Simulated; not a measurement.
SiC (zinc blende; 3C polytype), cell Si32C32, begun in the crystal structure, held near 4 GPa [in the run: it stayed crystalline; mean temperature 307 K (target 300 K)]; MD at a mean temperature of 307 K and a mean pressure of 4.1 GPa, 2.4 ps sampled (in preparation the cell's shape was held), k-points: Γ only, no spin polarisation or spin-orbit coupling.

Prepared at the same level. Nuclei are classical, so zero-point motion is missing. On the run's last frame a denser k-mesh moved the forces by 0.029 eV/Å rms, the static pressure by -0.27 GPa and the free energy by -64 meV/atom, which is about how far such values are converged. Warnings of the run: stress scf threshold loose, symmetry auto disabled.

Problem. What is the computed first peak of g(Si-Si); coordination of Si (bonds up to C-Si 2.62 Å); Kohn-Sham gap at the supercell's Γ point, along the run; density; Si-C-Si angle (PBE)?

Solution. 
The first peak of g(Si-Si) is 3.09 Å, height 14.9 and the coordination of Si (bonds up to C-Si 2.62 Å) is 4.00 (4-fold 100 %). The Kohn-Sham gap at the supercell's Γ point, along the run is mean 1.11 eV, spread 0.03, from 1.03 to 1.20 eV, the density is 3.21 g/cm³ and the Si-C-Si angle is mean 109°, spread 3°, most frequent near 110°.
